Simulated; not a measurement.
The parent structure is BN in the zinc blende structure (space group F-43m, No. 216; a = 3.610 Å).

Structures relaxed with Kohn–Sham DFT with the r2SCAN functional, run with PAW and 500 eV plane waves, no SOC.

Base:

Simulated powder pattern, Co Kα, λ = 1.79026 Å (kinematic, ideal powder, no thermal factors, no anomalous dispersion; the 10 strongest lines at most, above 2 %, up to 2θ = 90°):

```tsv
2θ (°)	I/Imax (%)	hkl
50.87	100	(111)
59.47	4.8	(200)
89.08	41	(220)
```

The change: every B is replaced by In, then cell and atoms are relaxed.

Q: How do the reflections move or split?

A: 
Simulated powder pattern, Co Kα, λ = 1.79026 Å (kinematic, ideal powder, no thermal factors, no anomalous dispersion; the 10 strongest lines at most, above 2 %, up to 2θ = 90°):

```
2θ (°)  I/Imax (%)    hkl
------  ----------  -----
36.14          100  (111)
41.97           38  (200)
60.86           40  (220)
72.87           39  (311)
76.67          9.4  (222)
```

The indices refer to each structure's own conventional cell; one index is shown for lines that coincide.

Whether these cells are dynamically stable was not tested. All final runs are without spin polarisation. This is not the structure that InN has at room temperature and ambient pressure.
